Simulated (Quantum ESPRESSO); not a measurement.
**A self-consistent single point of Mo₃Se₂S₂ (P1, 14 atoms in the cell) with Quantum ESPRESSO**

Method: LDA (PZ), GBRV 1.5 ultrasoft (LDA) pseudopotentials (plane waves; Quantum ESPRESSO).

Input:

```fortran
&control
  calculation = 'scf',
  prefix = 'mo3(ses)2',
  outdir = './tmp',
  pseudo_dir = './',
  tprnfor = .true.,
  tstress = .true.,
/
&system
  ibrav = 0,
  nat = 14,
  ntyp = 3,
  ecutwfc = 40,
  ecutrho = 320,
  occupations = 'smearing',
  smearing = 'gauss',
  degauss = 0.0073499,
/
&electrons
  conv_thr = 1.0d-9,
/
ATOMIC_SPECIES
Mo    95.9500  mo_lda_v1.uspp.F.UPF
Se    78.9710  se_lda_v1.uspp.F.UPF
S     32.0600  s_lda_v1.4.uspp.F.UPF
CELL_PARAMETERS angstrom
   6.53865000     0.00000000     0.00000000
  -0.19110200     6.60647700     0.00000000
  -0.18723300    -0.19909500     6.60417700
ATOMIC_POSITIONS angstrom
Mo    3.64735750    2.84792003    5.14987118
Mo    2.66937936    5.03196077    3.89837964
Mo    4.95519760    3.86350317    2.96164318
Mo    2.52691026    3.59776232    1.41104846
Mo    3.46020014    1.33103946    2.71629800
Mo    1.19094830    2.60509172    3.62377796
Se    4.81569088    2.47012773    0.84044756
Se    2.27845791    0.69383753    4.95399129
Se    4.87950807    5.08590903    5.20316689
Se    1.27850572    1.35603407    1.39632114
S     5.47170411    1.71392004    4.00807502
S     1.50020353    3.85687622    5.70818831
S     3.77480818    5.66694792    1.81304471
S     0.67333341    4.73081206    2.54491961
K_POINTS automatic
3 3 3  0 0 0
```

Log, with long lists cut:

```
     G-vector sticks info
     --------------------
     sticks:   dense  smooth     PW     G-vecs:    dense   smooth      PW
     Sum        3937    1959    537               186167    65729    9421

     bravais-lattice index     =            0
     lattice parameter (alat)  =      12.3563  a.u.
     unit-cell volume          =    1925.1888 (a.u.)^3
     number of atoms/cell      =           14
     number of atomic types    =            3
     number of electrons       =       132.00
     number of Kohn-Sham states=           79
     kinetic-energy cutoff     =      40.0000  Ry
     charge density cutoff     =     320.0000  Ry
     scf convergence threshold =      1.0E-09
     mixing beta               =       0.7000
     number of iterations used =            8  plain     mixing
     Exchange-correlation=  SLA  PZ   NOGX NOGC
                           (   1   1   0   0   0   0   0)

     crystal axes: (cart. coord. in units of alat)
               a(1) = (   1.000000   0.000000   0.000000 )
               a(2) = (  -0.029227   1.010373   0.000000 )
               a(3) = (  -0.028635  -0.030449   1.010021 )

     reciprocal axes: (cart. coord. in units 2 pi/alat)
               b(1) = (  1.000000  0.028926  0.029223 )
               b(2) = ( -0.000000  0.989733  0.029837 )
               b(3) = (  0.000000 -0.000000  0.990078 )

     ./mo_lda_v1.uspp.F.UPF
     Pseudo is Ultrasoft + core correction, Zval = 14.0
     Using radial grid of  889 points,  6 beta functions with:
     Q(r) pseudized with  6 coefficients,  rinner =    1.000   1.000   1.000
                                                       1.000   1.000

     ./se_lda_v1.uspp.F.UPF
     Pseudo is Ultrasoft + core correction, Zval =  6.0
     Using radial grid of  877 points,  6 beta functions with:
     Q(r) pseudized with  8 coefficients,  rinner =    1.300   1.300   1.300
                                                       1.300   1.300

   [... lines left out ...]
        k(    2) = (   0.0000000   0.0000000   0.3300260), wk =   0.1481481
        k(    3) = (   0.0000000   0.3299111   0.0099458), wk =   0.1481481
        k(    4) = (   0.0000000   0.3299111   0.3399718), wk =   0.1481481
        k(    5) = (   0.0000000   0.3299111  -0.3200802), wk =   0.1481481
        k(    6) = (   0.3333333   0.0096422   0.0097409), wk =   0.1481481
        k(    7) = (   0.3333333   0.0096422   0.3397669), wk =   0.1481481
        k(    8) = (   0.3333333   0.0096422  -0.3202851), wk =   0.1481481
        k(    9) = (   0.3333333   0.3395532   0.0196867), wk =   0.1481481
        k(   10) = (   0.3333333   0.3395532   0.3497127), wk =   0.1481481
        k(   11) = (   0.3333333   0.3395532  -0.3103393), wk =   0.1481481
        k(   12) = (   0.3333333  -0.3202689  -0.0002049), wk =   0.1481481
        k(   13) = (   0.3333333  -0.3202689   0.3298211), wk =   0.1481481
        k(   14) = (   0.3333333  -0.3202689  -0.3302308), wk =   0.1481481

     Dense  grid:   186167 G-vectors     FFT dimensions: (  72,  72,  72)

     Smooth grid:    65729 G-vectors     FFT dimensions: (  50,  54,  54)

     Initial potential from superposition of free atoms

     starting charge     131.9945, renormalised to     132.0000
     Self-consistent Calculation

     iteration #  1     ecut=    40.00 Ry     beta= 0.70
     Davidson diagonalization with overlap
     ethr =  1.00E-02,  avg # of iterations =  2.0

     total energy              =   -1105.79841156 Ry
     estimated scf accuracy    <       1.51761874 Ry

     iteration #  2     ecut=    40.00 Ry     beta= 0.70
     Davidson diagonalization with overlap
     ethr =  1.15E-03,  avg # of iterations =  5.6

     total energy              =   -1105.21781866 Ry
     estimated scf accuracy    <      11.69932918 Ry

     iteration #  3     ecut=    40.00 Ry     beta= 0.70
     Davidson diagonalization with overlap
     ethr =  1.15E-03,  avg # of iterations =  3.4

     total energy              =   -1106.61479908 Ry
     estimated scf accuracy    <       0.60462454 Ry

   [... 17 blocks of this kind left out ...]

     iteration # 21     ecut=    40.00 Ry     beta= 0.70
     Davidson diagonalization with overlap
     ethr =  7.33E-12,  avg # of iterations =  2.8

     total energy              =   -1106.77438815 Ry
     estimated scf accuracy    <          7.4E-09 Ry

     iteration # 22     ecut=    40.00 Ry     beta= 0.70
     Davidson diagonalization with overlap
     ethr =  5.62E-12,  avg # of iterations =  1.4
     End of self-consistent calculation

          k = 0.0000 0.0000 0.0000 (  8237 PWs)   bands (ev):

   -50.7860 -50.7135 -50.6937 -50.6793 -50.6492 -50.6218 -25.2955 -25.1629
   -25.1531 -25.1503 -25.1213 -25.1052 -25.0894 -24.8712 -24.8498 -24.7948
   -24.7504 -24.7295 -24.7095 -24.6904 -24.6181 -24.6009 -24.5618 -24.5260
    -4.1720  -3.1350  -3.0797  -3.0055  -2.8374  -2.7994  -2.5269  -2.2115
     4.0564   4.1567   4.5831   4.7153   4.8518   5.0292   5.4790   5.5472
     5.5633   5.6710   5.9311   6.1143   6.1811   6.2441   6.3288   6.3697
     6.4906   6.5829   6.9028   7.3056   7.9233   7.9693   8.0952   8.2009
     8.2442   8.4575   8.5110   9.0145   9.0466   9.3353   9.4174   9.8772
    10.0019  10.0285  10.7298  10.9025  11.4324  11.4664  11.4703  11.9721
    12.0292  12.2087  12.2976  12.4944  12.5567  12.6547  12.6759

          k = 0.0000 0.0000 0.3300 (  8253 PWs)   bands (ev):

   -50.7844 -50.7138 -50.6960 -50.6811 -50.6476 -50.6207 -25.2884 -25.1803
   -25.1585 -25.1337 -25.1200 -25.0988 -25.0890 -24.8716 -24.8619 -24.8030
   -24.7506 -24.7344 -24.7056 -24.6746 -24.6179 -24.6028 -24.5641 -24.5250
    -3.9775  -3.3612  -3.1014  -2.9988  -2.8529  -2.8085  -2.4535  -2.2742
     4.1078   4.3011   4.5180   4.6786   4.8324   5.0899   5.2391   5.3663
     5.4949   5.7845   5.9874   6.0065   6.2821   6.3886   6.4368   6.5403
     6.7620   6.8905   6.9738   7.3947   7.5706   7.6972   8.1171   8.1427
     8.3127   8.4548   8.6261   8.8475   9.0488   9.1052   9.4312   9.7626
     9.9248  10.0662  10.3462  10.6416  11.3308  11.5341  11.6845  12.0479
    12.0826  12.2401  12.3577  12.5307  12.5983  12.7236  12.9015

   [... 12 blocks of this kind left out ...]

     the Fermi energy is    10.0596 ev

!    total energy              =   -1106.77438815 Ry
     estimated scf accuracy    <          6.4E-10 Ry
     smearing contrib. (-TS)   =      -0.00337814 Ry
     internal energy E=F+TS    =   -1106.77101001 Ry

     The total energy is F=E-TS. E is the sum of the following terms:
     one-electron contribution =    -605.80175050 Ry
     hartree contribution      =     352.30849670 Ry
   [... lines left out ...]
     atom    2 type  1   force =     0.00397609   -0.01551640   -0.00206559
     atom    3 type  1   force =    -0.00952192   -0.00177392    0.00253579
     atom    4 type  1   force =     0.00226416   -0.00330917    0.01489457
     atom    5 type  1   force =    -0.00245013    0.01259207    0.00147342
     atom    6 type  1   force =     0.00803252    0.00346550   -0.00100280
     atom    7 type  2   force =    -0.01614981    0.00770832    0.00730020
     atom    8 type  2   force =     0.00757033    0.00847990   -0.01507221
     atom    9 type  2   force =    -0.01167035   -0.01179037   -0.01382574
     atom   10 type  2   force =     0.01253435    0.01286069    0.01312512
     atom   11 type  3   force =    -0.00927543    0.01596671   -0.00999032
     atom   12 type  3   force =     0.01456519   -0.00954200   -0.00546008
     atom   13 type  3   force =    -0.00756655   -0.00773855    0.01289678
     atom   14 type  3   force =     0.01112757   -0.01701374    0.00874854

     Total force =     0.065639     Total SCF correction =     0.000070

          total   stress  (Ry/bohr**3)                   (kbar)     P=      -79.39
  -0.00054498  -0.00000675  -0.00001102          -80.17       -0.99       -1.62
  -0.00000675  -0.00054487  -0.00000761           -0.99      -80.15       -1.12
  -0.00001102  -0.00000761  -0.00052929           -1.62       -1.12      -77.86

   JOB DONE.
```

The run converged in 22 iterations.

The starting cell comes from a database of computed structures (which also holds hypothetical and non-ambient phases and stackings), without a prior relaxation at this level. Spin polarisation is off. With a pressure of about -8 GPa the cell is away from its equilibrium volume at this level.

Cost on one core of a shared machine: roughly 8 min.
